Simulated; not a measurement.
Coverage and cell size: F on the 1x1 (0001) surface of hexagonal WC (cut with top plane W), one adsorbate a cell, in each cell the lowest of the starts that converged. Energies against ½ F2(g), without dispersion, zero-point or thermal terms; small cells hold the layer to their symmetry. The site changes with coverage: at 7 Å² F sits in the W hollow with no C beneath it, at 15 and 30 Å² in the hollow over a C atom. A negative adsorption energy means that the adsorbate is more stable on the surface than in its reference.

Host crystal: hexagonal WC, a metal or without a clear band gap (PBE).

Level of theory: PBE (plane waves to 420 eV, PAW).

```
area an adsorbate, end state  atoms  E_ads (eV)  height (Å)  Δ work function (eV)                              rough cost
----------------------------  -----  ----------  ----------  --------------------  --------------------------------------
7 Å², bonded to 3 W               8       -3.50        1.53                   [?]  about 40 core-seconds (a rough figure)
15 Å², bonded to 3 W             15       -3.66        1.44                   [?]             very roughly 5 core-minutes
30 Å², bonded to 3 W             29       -3.79        1.41                 -0.49             very roughly 4 core-minutes
```

Task: Complete the blanks.

Result: 
- 7 Å², bonded to 3 W, Δ work function (eV): 0.54
- 15 Å², bonded to 3 W, Δ work function (eV): -0.80
